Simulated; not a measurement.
Step 2 of the relaxation of P on the S site in zinc-blende ZnS, charge −1: positions (Å) and forces (eV/Å). The numbers are results of PBE, PAW (plane waves to 420 eV), not measurements. 2×2×2 shifted k-points, no spin polarisation. The relaxation began from host sites, with small random moves. Other starts of this defect can end lower.

```
64
Lattice="10.8872 0.0000 0.0000 0.0000 0.0000 -10.8872 0.0000 10.8872 0.0000" Properties=species:S:1:pos:R:3:forces:R:3 pbc="T T T"
Zn     0.0065     0.0103    -0.0053   -0.0034    0.1278    0.0085
Zn     0.0126     2.7787    -2.6849    0.3061    0.0339    0.2031
Zn     2.7537     2.7801    -0.0215   -0.5932    0.0545   -0.2554
Zn     2.7242     0.0067    -2.7218   -0.0834    0.1322    0.0219
P      1.3578     4.0720    -1.3537    0.2315    0.1602   -0.0082
S      1.3305     1.3610    -4.0847    0.1689   -0.1286   -0.0629
S      4.0873     1.3544    -1.3318    0.1541   -0.1200   -0.2466
S      4.0716     4.1007    -4.0702    0.3525   -0.2510   -0.4439
Zn     0.0249     5.4517    -0.0661    0.2770   -0.4575   -0.0180
Zn    -0.0075     8.1541    -2.7027    0.1121   -0.0606   -0.0945
Zn     2.7270     8.1578    -0.0102   -0.0595   -0.1218    0.0692
Zn     2.7095     5.3945    -2.7391   -0.4706   -0.1706    0.6116
S      1.3582     9.5237    -1.3569    0.0476    0.0244   -0.0363
S      1.3880     6.8061    -4.0780   -0.2376    0.1608   -0.1888
S      4.0783     6.7917    -1.3668    0.1672    0.2718   -0.1084
S      4.0806     9.5298    -4.0811    0.0110   -0.0363   -0.0585
Zn     0.0028    -0.0016    -5.4377    0.0363    0.0053   -0.0070
Zn     0.0123     2.7219    -8.1717   -0.0862    0.0327   -0.1343
Zn     2.7103     2.7125    -5.4415    0.0030    0.0185    0.1266
Zn     2.7043     0.0019    -8.1648    0.0450   -0.0120    0.0224
S      1.3582     4.0810    -6.8057    0.0089    0.0329    0.0482
S      1.3732     1.3473    -9.5053   -0.0277    0.0371   -0.0929
S      4.0824     1.3594    -6.7996    0.0389   -0.0338   -0.0094
S      4.0965     4.0612    -9.5267    0.2147    0.2845    0.3016
Zn    -0.0065     5.4421    -5.4337    0.0953    0.0121    0.1087
Zn    -0.0008     8.1715    -8.1643    0.0571   -0.0589   -0.0175
Zn     2.7158     8.1528    -5.4483   -0.0245    0.0358    0.0477
Zn     2.7079     5.4418    -8.1742    0.0317   -0.0322   -0.1228
S      1.3640     9.5226    -6.8017   -0.0491   -0.0132    0.0320
S      1.3358     6.8015    -9.5230    0.1468    0.2267    0.1261
S      4.0802     6.8017    -6.8092    0.0317    0.0173   -0.0354
S      4.0783     9.5254    -9.5243    0.0240   -0.0250    0.0384
Zn     5.4349    -0.0058    -0.0052    0.0390    0.0236    0.0206
Zn     5.4336     2.7308    -2.7226   -0.0676   -0.0293    0.0875
Zn     8.1810     2.7218     0.0082    0.0700   -0.0156   -0.0369
Zn     8.1650    -0.0068    -2.7215    0.0371    0.0626    0.0782
S      6.8117     4.0833    -1.3562   -0.0248   -0.0227   -0.0387
S      6.7971     1.3586    -4.0774    0.0248    0.0036   -0.0287
S      9.5270     1.3616    -1.3850   -0.1972   -0.1900    0.1609
S      9.5327     4.0667    -4.0755   -0.2930    0.0861   -0.3197
Zn     5.4333     5.4522    -0.0203   -0.0342   -0.0691    0.0748
Zn     5.4468     8.1742    -2.7282   -0.0897   -0.1098    0.1481
Zn     8.1518     8.1696     0.0155    0.0863   -0.0667   -0.1222
Zn     8.1765     5.4313    -2.7281    0.0699    0.0393    0.0661
S      6.8029     9.5267    -1.3590    0.0090   -0.0298    0.0003
S      6.8038     6.8004    -4.0771    0.0200    0.0289   -0.0570
S      9.5340     6.8071    -1.3484   -0.4456    0.2469   -0.0975
S      9.5277     9.5194    -4.0771   -0.0265   -0.0132   -0.0482
Zn     5.4482    -0.0030    -5.4389   -0.0595    0.0322   -0.0095
Zn     5.4486     2.7264    -8.1615   -0.0217   -0.0236   -0.0253
Zn     8.1585     2.7147    -5.4491    0.0675    0.0786    0.0726
Zn     8.1694     0.0020    -8.1691    0.0005    0.0166    0.0067
S      6.7988     4.0827    -6.7997    0.0309    0.0204    0.0216
S      6.8072     1.3563    -9.5266   -0.0298   -0.0218    0.0222
S      9.5280     1.3598    -6.8056   -0.0366   -0.0285    0.0143
S      9.5100     4.1042    -9.5197    0.0814   -0.1106    0.0597
Zn     5.4375     5.4460    -5.4469   -0.0308   -0.0810    0.0709
Zn     5.4472     8.1631    -8.1728   -0.0644    0.0038    0.0097
Zn     8.1693     8.1624    -5.4417   -0.0096   -0.0225    0.0341
Zn     8.1724     5.4345    -8.1665   -0.0398   -0.0218    0.0228
S      6.8032     9.5229    -6.8031    0.0327    0.0055   -0.0084
S      6.7989     6.7990    -9.5209    0.0160    0.0064   -0.0029
S      9.5247     6.7994    -6.7971   -0.0183    0.0627   -0.0322
S      9.5262     9.5299    -9.5284   -0.0214   -0.0077    0.0303
```

The cell's energy here lies 0.14 eV above the relaxed end, reached after 5 steps.
